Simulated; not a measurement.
A run: Tl3VSe4 with a change (pressure 30 GPa); r2SCAN, spin-orbit coupling left out, earlier PAW set.

Input:

Input:
```yaml
crystal:
  lattice:
    - [-3.504912973, 3.504912973, 3.504912973]
    - [3.504912973, -3.504912973, 3.504912973]
    - [3.504912973, 3.504912973, -3.504912973]
  atoms:
    - { symbol: V, position: [0, 0, 0] }
    - { symbol: Tl, position: [0.5, 0.5, 0] }
    - { symbol: Tl, position: [0, 0.5, 0.5] }
    - { symbol: Tl, position: [0.5, 0, 0.5] }
    - { symbol: Se, position: [0.6295296054, 0.6295296054, 0.6295296054] }
    - { symbol: Se, position: [0.3704703946, 0, 0] }
    - { symbol: Se, position: [0, 0, 0.3704703946] }
    - { symbol: Se, position: [0, 0.3704703946, 0] }
basis: { ecutwfc: 500, ecutrho_ratio: 4, xc_grid: 4, fft_grid_basis: typed }
kpoints: { mp_grid: { grid: [6, 6, 6] } }
hamiltonian:
  xc: r2scan
  dispersion: none
  pseudopotentials: { paw: { folder: ./paw }, kind: paw }
scf: { occupations: { method: fermi_dirac, width: 0.05 } }
relax: { f_tol: 0.01, max_steps: 60, cell: { stress_tol: 0.02, p_target: 30.0 } }
output: { forces: true, stress: true }
checkpoint: { write: state.ck, write_every: 1000 }
```

Output (explanatory and most iteration lines left out):

```
Relaxation: its limit of steps is 60 (relax.max_steps)
Pseudopotential: V, paw, valence charge 13
Pseudopotential: Tl, paw, valence charge 13
Pseudopotential: Se, paw, valence charge 16
Crystal: 8 atoms, lattice volume = 172.223 Å³
Basis set: ecut = 500 eV, 4321 PW (Γ), exchange–correlation on 180×180×180 points (64 copies of the dense FFT grid, shifted against one another)
Bands: 70, of which v1, the nominal top of the filled ones, is band 58 counted from 1 (57 counted from 0)
Symmetry: 24 space group operations
Space group: I-43m (ITA 217), of the structure as read, at distance tolerance 5.6e-5 Å
k-points: 16 of 216 (time reversal used)
Functional: x = r2scan, c = r2scan; τ floored in thin density (d = 2e-4 eV/Å³)
SCF iter   1: F=—  HF=-59218.198967 eV  |F-HF|=—  |Δ(HF+E_count)|=         —  Δρ=1.33e-1  dr2=5.75e1  dr2_τ=1.07e0  ethr=3.10e-3  ⟨swp⟩=5.9  Hψ=3808  notcnv=0  defer=1
SCF iter   2: F=—  HF=-59219.181511 eV  |F-HF|=—  |Δ(HF+E_count)|=   9.83e-1  Δρ=1.26e-1  dr2=3.72e1  dr2_τ=2.29e0  ethr=3.10e-3  ⟨swp⟩=4.0  Hψ=2581  notcnv=0  defer=56
SCF 1 converged in 12 iterations: F = -59213.429130 eV  dr2 = 2.28e-9
relax step   1: F+E_penalty+E_count = -59213.42912963 eV  Δ(F+E_penalty+E_count) = +0.000e0 eV  max|allowed force component| = 1.390e-4 eV/Å  Δτ_max = 0.0000 Å  P = +17.994 GPa  Ω = 172.223 Å³  (12 SCF iters, dr2 threshold 1.00e-7 eV, accepted)
[... steps on the carried basis left out ...]
relax step   6: F+E_penalty+E_count = -59210.91452867 eV  Δ(F+E_penalty+E_count) = +1.404e-3 eV  max|allowed force component| = 3.453e-4 eV/Å  Δτ_max = 0.0000 Å  P = +29.993 GPa  Ω = 155.137 Å³  stress off target by 6.75e-3 GPa  SCF on the basis re-selected at this cell (its energy is not comparable with the rows above)  (7 SCF iters)
SCF converged after 7 iterations
Free energy (F): -59210.914529 eV
Internal energy: -59210.909092 eV  (E = F + TS)
E sigma→0 (E₀):  -59210.911810 eV
Entropy (-TS):   -0.005436 eV (-0.680 meV/atom)
Fermi energy:    13.725168 eV
--- Forces (eV/Å), atoms counted from 1 ---
  atom   1  V     -0.00000000    -0.00000000    -0.00000000
  atom   2  Tl    -0.00000000     0.00000000     0.00000000
  atom   3  Tl     0.00000000    -0.00000000     0.00000000
  atom   4  Tl    -0.00000000     0.00000000    -0.00000000
  atom   5  Se     0.00034529     0.00034529     0.00034529
  atom   6  Se     0.00034529    -0.00034529    -0.00034529
  atom   7  Se    -0.00034529    -0.00034529     0.00034529
  atom   8  Se    -0.00034529     0.00034529    -0.00034529
--- Stress (GPa, compression-positive) ---
       29.993250       0.000000       0.000000
        0.000000      29.993250       0.000000
       -0.000000      -0.000000      29.993250
  P = ⅓ Tr σ = 29.9932 GPa (299.932 kbar)
--- Relaxed structure (5 steps of the walk, 5 accepted, 1 SCFs on fresh bases) ---
  cell:  # Å, volume = 155.1370 Å³
    - [-3.3849464010115, 3.3849464010115, 3.3849464010115]
    - [3.3849464010115, -3.3849464010115, 3.3849464010115]
    - [3.3849464010115, 3.3849464010115, -3.3849464010115]
  atoms:
    - { symbol: V, position: [5.026739733229162e-19, 1.1213496327972758e-19, -1.3533530051001584e-19] }
    - { symbol: Tl, position: [0.5000000000000001, 0.5000000000000001, -1.3533530051001512e-19] }
    - { symbol: Tl, position: [5.02673973322916e-19, 0.5000000000000001, 0.5000000000000001] }
    - { symbol: Tl, position: [0.5000000000000001, 1.1213496327972738e-19, 0.5000000000000001] }
    - { symbol: Se, position: [0.6171084770061523, 0.6171084770061523, 0.6171084770061523] }
    - { symbol: Se, position: [0.3828915229938477, 0.0, 0.0] }
    - { symbol: Se, position: [0.0, 0.0, 0.3828915229938477] }
    - { symbol: Se, position: [0.0, 0.3828915229938477, 0.0] }
```

Spin-orbit coupling, missing from the scalar runs, can matter with Tl. Load acts through the strain it causes; cell and atoms are relaxed under it. No phonon test of stability was made. Competing high-pressure phases were not computed. All final runs are without spin polarisation. The cell was made from Tl3VSe4 (space group I-43m, No. 217; a cell from a computed database, its experimental status unchecked) by this change: pressure 30 GPa.
